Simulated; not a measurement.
A geometry from early in the relaxation of a constructed model of the (111) surface of fcc Al, p(2x2) surface alloy, Sn on one Al site of the top plane (bottom of the slab: a bare face, its two planes held).

```xyz
24
Lattice="5.7162 0.0000 0.0000 -2.8581 4.9504 0.0000 0.0000 0.0000 28.0000" Properties=species:S:1:pos:R:3 pbc="T T T"
Al    -1.4290     4.1253     8.1524
Al     0.0000     1.6501     8.1524
Al     1.4290     4.1253     8.1524
Al     2.8581     1.6501     8.1524
Al     0.0000     3.3003    10.4861
Al     1.4290     0.8251    10.4861
Al     2.8581     3.3003    10.4861
Al     4.2871     0.8251    10.4861
Al     1.4290     2.4752    12.8197
Al     2.8581     0.0000    12.8197
Al    -1.4290     2.4752    12.8197
Al     0.0000     0.0000    12.8197
Al     2.8581     1.6501    15.1533
Al     1.4290     4.1253    15.1533
Al     0.0000     1.6501    15.1533
Al    -1.4290     4.1253    15.1533
Al     4.2871     0.8251    17.4869
Al     2.8581     3.3003    17.4869
Al     1.4290     0.8251    17.4869
Al     0.0000     3.3003    17.4869
Sn     0.0000     0.0000    19.8476
Al    -1.4290     2.4752    19.8476
Al     2.8581     0.0000    19.8476
Al     1.4290     2.4752    19.8476
```

Model: 24-atom slab, 11.7 Å thick at the start, 8x8x1 mesh, Fermi-Dirac 0.1 eV, dipole correction, one frame; symmetry of the start imposed; no spin, no spin-orbit, no U.

Problem. Which of the free atoms feel forces over three tenths of the largest with PBE, and what are they? Held atoms (counted from 1): 1, 2, 3, 4, 5, 6, 7, 8.

Solution. 

| atom | Fx (eV/Å) | Fy | Fz |
|---|---|---|---|
| Sn21 | 0.00 | 0.00 | 1.12 |
| Al17 | -0.25 | 0.14 | -0.33 |
| Al18 | 0.00 | -0.28 | -0.33 |
| Al19 | 0.25 | 0.14 | -0.33 |
